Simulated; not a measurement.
**Alloy series in AlP**

The parent structure is AlP in the zinc blende structure (space group F-43m, No. 216; a = 5.471 Å).

The other end (x = 1) is LuP in the zinc blende structure (space group F-43m, No. 216; a hypothetical phase, not in the database extracts checked): 28.19 Å³/atom, gap 1.54 eV; this end may not be an ambient phase.

Lu replaces a fraction x of Al; each row is one arrangement (x, atoms in the cell, starting space group or random), fully relaxed.

All numbers come from an electronic-structure code, PBEsol, PAW, cutoff 420 eV, no spin-orbit coupling.

```
Lu fraction x           volume per atom (Å³/atom)
----------------------  -------------------------
0                                          20.464
0.25 (I-42m, 8 atoms)                      22.299
0.25 (P-43m, 8 atoms)                      22.346
0.667 (I-4m2, 6 atoms)                          ?
0.75 (P-43m, 8 atoms)                      26.232
0.75 (I-42m, 8 atoms)                      26.194
0.75 (P-4m2, 8 atoms)                      26.123
1                                          28.190
```

Q: Fit V(x) = (1 − x) V(0) + x V(1) − b x(1 − x) with the ends held (b = 0 is Vegard's rule) to the rows shown and predict the withheld row.

A: Least squares on the printed values gives b = 0.40 Å³/atom, against 25.617 Å³/atom from the straight line alone (largest residual 0.061 Å³/atom); this predicts 25.529 Å³/atom, and the run gives 25.459 Å³/atom, 0.070 lower.

These are small ordered cells, not random alloys; other orderings at the same x differ. Whether these cells are dynamically stable was not tested.
